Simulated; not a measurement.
Start of a relaxation of Li(Nb,Sb)O3 alloy cell Li2NbO6Sb (LiNbO3 type start), prepared with a machine-learned potential:

```
CELL_PARAMETERS angstrom
      2.60384    -4.50999     0.00000
      2.60384     1.50333     4.64504
     -5.20768    -3.00666     4.64504
ATOMIC_POSITIONS crystal
  Li 0.00000 0.46469 0.73235
  Li 0.50000 0.96469 0.23235
  Li 0.00000 0.44030 0.22015
  Li 0.50000 0.94030 0.72015
  Nb 0.00000 0.01353 0.00676
  Nb 0.50000 0.51353 0.50676
  Sb 0.00000 0.01650 0.50825
  Sb 0.50000 0.51650 0.00825
  O  0.69607 0.21688 0.57972
  O  0.19607 0.71688 0.07972
  O  0.18069 0.34013 0.45648
  O  0.68069 0.84013 0.95648
  O  0.12324 0.03619 0.76041
  O  0.62324 0.53619 0.26041
  O  0.80474 0.71879 0.58290
  O  0.30474 0.21879 0.08290
  O  0.32113 0.84467 0.45702
  O  0.82114 0.34467 0.95702
  O  0.87412 0.03993 0.26177
  O  0.37412 0.53993 0.76177
```

These are PBE (plane waves to 420 eV, PAW) values and carry that method's errors. Scalar-relativistic, without spin–orbit coupling; the runs are not spin-polarised. Its k-point mesh 4×4×3, Fermi–Dirac width 0.01 eV.

Held fixed: nothing of the cell; free forces relaxed under 0.03 eV/Å.

### Question
What does it relax into, and how much energy is released?

### Answer
The energy falls by 0.061 eV, and the end has space group R3, which the start had and the run cannot lower.

```
CELL_PARAMETERS angstrom
      2.59492    -4.49455     0.00002
      2.59490     1.49815     4.60825
     -5.18984    -2.99638     4.60830
ATOMIC_POSITIONS crystal
  Li 0.00000 0.46187 0.73093
  Li 0.50000 0.96187 0.23093
  Li 0.00000 0.44154 0.22077
  Li 0.50000 0.94154 0.72077
  Nb 0.00000 0.01384 0.00692
  Nb 0.50000 0.51384 0.50692
  Sb 0.00000 0.01638 0.50819
  Sb 0.50000 0.51638 0.00819
  O  0.69370 0.21836 0.58063
  O  0.19370 0.71836 0.08063
  O  0.18171 0.34296 0.45603
  O  0.68171 0.84296 0.95603
  O  0.12459 0.03665 0.76233
  O  0.62459 0.53665 0.26233
  O  0.80479 0.71682 0.58317
  O  0.30479 0.21682 0.08317
  O  0.32237 0.84398 0.45602
  O  0.82237 0.34398 0.95602
  O  0.87285 0.03919 0.26081
  O  0.37285 0.53919 0.76081
```
